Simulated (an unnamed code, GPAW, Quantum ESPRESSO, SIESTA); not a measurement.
# Code comparison for NbAs (I4_1md, 4 atoms in the cell)

Self-consistent single point.

```yaml
crystal:
  lattice:
    - [-1.70848, 1.70848, 5.82059]
    - [1.70848, -1.70848, 5.82059]
    - [1.70848, 1.70848, -5.82059]
  atoms:
    - { symbol: Nb, position: [0.74972, 0.74972, 0.00000] }
    - { symbol: Nb, position: [0.49972, 0.99972, 0.50000] }
    - { symbol: As, position: [0.16728, 0.16728, 0.00000] }
    - { symbol: As, position: [0.91728, 0.41728, 0.50000] }
```

Shared settings, as the unnamed code writes them: kpoints.mp_grid.grid = 8 8 8; scf.occupations.method = gaussian; scf.occupations.width = 0.1 eV. Potentials and cutoffs stand in the table.

| code | model | pressure (GPa) | largest force (eV/Å) | cutoff |
|---|---|---|---|---|
| unnamed code | LDA (PW92), default PAW files made with PBE | -1.45 | 0.050 | 420 eV |
| GPAW | LDA (Perdew-Wang 92), GPAW PAW datasets LDA (gpaw-data 1.0.1) | -1.83 | 0.045 | 600 eV |
| Quantum ESPRESSO | LDA (PZ), GBRV 1.5 ultrasoft (LDA) pseudopotentials | -0.71 | 0.049 | 40 Ry |
| SIESTA | LDA PW92, numerical atomic orbitals DZP, PseudoDojo LDA standard norm-conserving potentials (rewritten from UPF to PSML) | 2.11 | 0.075 | grid 300 Ry |

On the unnamed code's run: spin polarisation is off.

The spread over the programs that give each value: pressure within 3.94 GPa; largest force within 0.030 eV/Å.

SIESTA uses small atom-centred bases, whose incompleteness enters pressures, forces and empty levels differently from a plane-wave cutoff. The unnamed code's pressure is given at a fixed set of plane waves, as the other plane-wave codes print theirs. The same LDA comes in different parametrisations, which differ slightly. In the pressure, SIESTA (by 3.56) lies more than 1 GPa from the median of the plane-wave programs.

The starting cell comes from a database of computed structures (which also holds hypothetical and non-ambient phases and stackings), without a prior relaxation at this level. Its lattice was rescaled by a random factor within 2.5 % of one.

Left out of this page: Elk (not drawn, or without a comparable value); FLEUR (with a known weakness of the program).

Keys are those of the unnamed code.
